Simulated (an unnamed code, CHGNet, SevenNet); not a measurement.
**Volume per atom of TaS2 (P6₃/mmc, No. 194; start mp-1072086) at several levels of theory**

No measured value is used here. The cell is a hypothetical stacking of trigonal-prismatic layers, with sulphur directly above sulphur across the gap. It is not the known 2H phase, which has the same space group but staggered sulphur, so these volumes are not those of 2H-TaS2. The layers are held together mainly by dispersion, which plain PBE lacks, so its layer spacing is only loosely fixed.

```
level (code)              value (Å³/atom)
------------------------  ---------------
CHGNet 0.3.0 (CHGNet)               29.15
SevenNet-0 (SevenNet)               28.49
SevenNet-l3i5 (SevenNet)            28.49
LDA (unnamed code)                        20.01
PBE (unnamed code)                        23.98
PBEsol (unnamed code)                     21.46
PBE-D3(BJ) (unnamed code)                 20.36
PBE-D4 (unnamed code)                     20.80
```

Density-functional levels without +SOC have no spin–orbit coupling. CHGNet 0.3.0, SevenNet-0, SevenNet-l3i5, LDA, PBE, PBEsol, PBE-D3(BJ), PBE-D4: the relaxation could not lower the start's symmetry, so the cell can be a saddle point above a distorted one. The unnamed code's density-functional and Hartree–Fock values are scalar-relativistic unless marked +SOC, with PAW data made under PBE.

Machine-learned potentials (CHGNet 0.3.0, SevenNet-0, SevenNet-l3i5) are trained on DFT data, which may include these solids. They see neighbours only within a short cutoff, and the start's gap between layers is about as wide or wider (c = 17.59 Å). They therefore hardly feel any pull between the layers, and their large volumes mostly reflect the start's spacing or the cutoff, not a predicted equilibrium.

A start named mp-… is a Materials Project structure, which can be a computed phase never made.

The unnamed code is a quantum-chemistry and plane-wave program.
